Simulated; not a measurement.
CaO: response to strain

Take CaO in the rock salt structure (space group Fm-3m, No. 225; a = 4.7671 Å) as the base. Axes: x, y, z lie along the cube axes.

Strains are applied to the cell and any free atomic positions relax; under biaxial strain the out-of-plane vector relaxes too.

Computed with PBEsol (plane waves to 420 eV, PAW, no spin-orbit coupling).

Candidates:
(a) biaxial strain +2.08 %, plane normal [111], relaxed out of plane
(b) biaxial strain +1.25 %, plane normal [111], relaxed out of plane
(c) biaxial strain −1.25 %, plane normal [111], relaxed out of plane
(d) biaxial strain −0.83 %, plane normal [111], relaxed out of plane
(e) biaxial strain +0.83 %, plane normal [111], relaxed out of plane

Task: Order them by out-of-plane strain, lowest first.

Result: (a) biaxial strain +2.08 %, plane normal [111], relaxed out of plane (-1.22 %), (b) biaxial strain +1.25 %, plane normal [111], relaxed out of plane (-0.73 %), (e) biaxial strain +0.83 %, plane normal [111], relaxed out of plane (-0.48 %), (d) biaxial strain −0.83 %, plane normal [111], relaxed out of plane (+0.48 %), (c) biaxial strain −1.25 %, plane normal [111], relaxed out of plane (+0.72 %)

Stability against distortions was not tested.

The program is a code for electronic structure.
